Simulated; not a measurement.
Start of a relaxation of zinc-blende ZnS (0 0 1) on wurtzite ZnO (1 1 0) (film strained to the substrate, started from cuts of the bulks and a machine-learned relaxation; slabs Zn16O16 and S10Zn12, which can lie off the formulas), prepared with a machine-learned potential:

```yaml
crystal:
  lattice:
    - [5.68024, 0.00000, 0.01501]
    - [0.00000, 5.29379, -0.07066]
    - [-1.33841, -2.61545, 29.63284]
  atoms:
    - { symbol: Zn, position: [0.94345, 0.46941, 0.03676] }
    - { symbol: Zn, position: [0.63734, 0.96887, 0.03776] }
    - { symbol: O, position: [0.95588, 0.83493, 0.03196] }
    - { symbol: O, position: [0.62214, 0.33437, 0.03213] }
    - { symbol: Zn, position: [0.45996, 0.49061, 0.08848] }
    - { symbol: Zn, position: [0.13527, 0.99089, 0.08874] }
    - { symbol: O, position: [0.46713, 0.86746, 0.08837] }
    - { symbol: O, position: [0.12820, 0.36744, 0.08839] }
    - { symbol: Zn, position: [0.97417, 0.52066, 0.14576] }
    - { symbol: Zn, position: [0.64312, 0.02092, 0.14603] }
    - { symbol: O, position: [0.97651, 0.89794, 0.14318] }
    - { symbol: O, position: [0.63954, 0.39835, 0.14330] }
    - { symbol: Zn, position: [0.48702, 0.54850, 0.20065] }
    - { symbol: Zn, position: [0.15194, 0.04834, 0.20075] }
    - { symbol: O, position: [0.48594, 0.92702, 0.19992] }
    - { symbol: O, position: [0.15275, 0.42684, 0.19998] }
    - { symbol: Zn, position: [0.99889, 0.57834, 0.25673] }
    - { symbol: Zn, position: [0.66404, 0.07871, 0.25673] }
    - { symbol: O, position: [0.99777, 0.95676, 0.25550] }
    - { symbol: O, position: [0.66461, 0.45688, 0.25543] }
    - { symbol: Zn, position: [0.50938, 0.60903, 0.31143] }
    - { symbol: Zn, position: [0.17867, 0.10904, 0.31139] }
    - { symbol: O, position: [0.51314, 0.98862, 0.31199] }
    - { symbol: O, position: [0.17504, 0.48883, 0.31208] }
    - { symbol: Zn, position: [0.02055, 0.64128, 0.36914] }
    - { symbol: Zn, position: [0.69336, 0.13935, 0.36933] }
    - { symbol: O, position: [0.02712, 0.01884, 0.36724] }
    - { symbol: O, position: [0.68767, 0.51724, 0.36701] }
    - { symbol: Zn, position: [0.50945, 0.68622, 0.41743] }
    - { symbol: Zn, position: [0.23296, 0.18299, 0.41712] }
    - { symbol: O, position: [0.54079, 0.04577, 0.42305] }
    - { symbol: O, position: [0.20138, 0.54475, 0.42276] }
    - { symbol: S, position: [0.69811, 0.81975, 0.55630] }
    - { symbol: S, position: [0.19796, 0.32048, 0.55718] }
    - { symbol: S, position: [0.74024, 0.92926, 0.73990] }
    - { symbol: S, position: [0.24015, 0.42938, 0.73991] }
    - { symbol: S, position: [0.22031, 0.87370, 0.64809] }
    - { symbol: S, position: [0.72004, 0.37394, 0.64878] }
    - { symbol: S, position: [0.77984, 0.04526, 0.92385] }
    - { symbol: S, position: [0.27926, 0.54729, 0.92472] }
    - { symbol: S, position: [0.26113, 0.98751, 0.83187] }
    - { symbol: S, position: [0.76061, 0.48721, 0.83175] }
    - { symbol: Zn, position: [0.95317, 0.59585, 0.60332] }
    - { symbol: Zn, position: [0.46645, 0.09953, 0.60323] }
    - { symbol: Zn, position: [0.32783, 0.64124, 0.51442] }
    - { symbol: Zn, position: [0.02289, 0.96026, 0.51573] }
    - { symbol: Zn, position: [0.00062, 0.70628, 0.78489] }
    - { symbol: Zn, position: [0.50082, 0.20672, 0.78487] }
    - { symbol: Zn, position: [0.48008, 0.65221, 0.69413] }
    - { symbol: Zn, position: [0.98255, 0.14956, 0.69415] }
    - { symbol: Zn, position: [0.05410, 0.84306, 0.96685] }
    - { symbol: Zn, position: [0.52199, 0.32002, 0.96550] }
    - { symbol: Zn, position: [0.52386, 0.76531, 0.87549] }
    - { symbol: Zn, position: [0.02038, 0.26406, 0.87551] }
```

Level of theory: PBE (plane waves to 420 eV, PAW). Spin–orbit coupling is left out; the runs are not spin-polarised. Its k-point mesh 4×5×1, Fermi–Dirac width 0.05 eV.

Held fixed: cell quantities a, b, gamma; free forces relaxed under 0.04 eV/Å.

**Question.** What does it relax into, and how much energy is released?

**Answer.** The energy falls by 2.751 eV, and the end has space group P1.

```yaml
crystal:
  lattice:
    - [5.67854, -0.00084, -0.13973]
    - [0.00092, 5.29425, 0.01286]
    - [-2.14156, -2.16518, 28.37449]
  atoms:
    - { symbol: Zn, position: [0.92629, 0.48421, 0.04045] }
    - { symbol: Zn, position: [0.58013, 0.95313, 0.02736] }
    - { symbol: O, position: [0.92983, 0.83736, 0.02928] }
    - { symbol: O, position: [0.61868, 0.34139, 0.03158] }
    - { symbol: Zn, position: [0.47208, 0.47904, 0.08816] }
    - { symbol: Zn, position: [0.13419, 0.97858, 0.08722] }
    - { symbol: O, position: [0.46841, 0.85706, 0.08797] }
    - { symbol: O, position: [0.14211, 0.35762, 0.08969] }
    - { symbol: Zn, position: [0.00173, 0.50300, 0.14860] }
    - { symbol: Zn, position: [0.66678, 0.00066, 0.14575] }
    - { symbol: O, position: [0.00099, 0.88037, 0.14588] }
    - { symbol: O, position: [0.66854, 0.38005, 0.14627] }
    - { symbol: Zn, position: [0.53142, 0.52350, 0.20422] }
    - { symbol: Zn, position: [0.19715, 0.02207, 0.20435] }
    - { symbol: O, position: [0.53056, 0.90205, 0.20385] }
    - { symbol: O, position: [0.19871, 0.40203, 0.20528] }
    - { symbol: Zn, position: [0.06100, 0.54668, 0.26339] }
    - { symbol: Zn, position: [0.72629, 0.04412, 0.26196] }
    - { symbol: O, position: [0.06005, 0.92489, 0.26230] }
    - { symbol: O, position: [0.72707, 0.42377, 0.26212] }
    - { symbol: Zn, position: [0.58544, 0.56816, 0.31880] }
    - { symbol: Zn, position: [0.25322, 0.06780, 0.32119] }
    - { symbol: O, position: [0.58647, 0.94665, 0.31966] }
    - { symbol: O, position: [0.25421, 0.44802, 0.32156] }
    - { symbol: Zn, position: [0.11478, 0.59054, 0.38001] }
    - { symbol: Zn, position: [0.78008, 0.08968, 0.37816] }
    - { symbol: O, position: [0.11228, 0.96764, 0.37804] }
    - { symbol: O, position: [0.78166, 0.46957, 0.37818] }
    - { symbol: Zn, position: [0.60663, 0.63166, 0.42674] }
    - { symbol: Zn, position: [0.28172, 0.09695, 0.44271] }
    - { symbol: O, position: [0.63034, 0.99915, 0.43484] }
    - { symbol: O, position: [0.31233, 0.47478, 0.43759] }
    - { symbol: S, position: [0.58339, 0.89402, 0.54064] }
    - { symbol: S, position: [0.06356, 0.40634, 0.54018] }
    - { symbol: S, position: [0.67306, 0.97579, 0.73217] }
    - { symbol: S, position: [0.17091, 0.47621, 0.73203] }
    - { symbol: S, position: [0.12625, 0.94109, 0.63550] }
    - { symbol: S, position: [0.62072, 0.43607, 0.63762] }
    - { symbol: S, position: [0.77812, 0.05619, 0.92437] }
    - { symbol: S, position: [0.25693, 0.55279, 0.92319] }
    - { symbol: S, position: [0.22398, 0.01183, 0.82869] }
    - { symbol: S, position: [0.71729, 0.51473, 0.82660] }
    - { symbol: Zn, position: [0.84373, 0.66573, 0.59070] }
    - { symbol: Zn, position: [0.35499, 0.17664, 0.58673] }
    - { symbol: Zn, position: [0.22484, 0.70941, 0.49478] }
    - { symbol: Zn, position: [0.88543, 0.03902, 0.49296] }
    - { symbol: Zn, position: [0.94874, 0.74719, 0.78008] }
    - { symbol: Zn, position: [0.44348, 0.24268, 0.77966] }
    - { symbol: Zn, position: [0.39569, 0.71032, 0.68442] }
    - { symbol: Zn, position: [0.89958, 0.20474, 0.68417] }
    - { symbol: Zn, position: [0.12812, 0.91157, 0.97427] }
    - { symbol: Zn, position: [0.45639, 0.24507, 0.96403] }
    - { symbol: Zn, position: [0.50489, 0.77808, 0.87701] }
    - { symbol: Zn, position: [0.98630, 0.28536, 0.87397] }
```
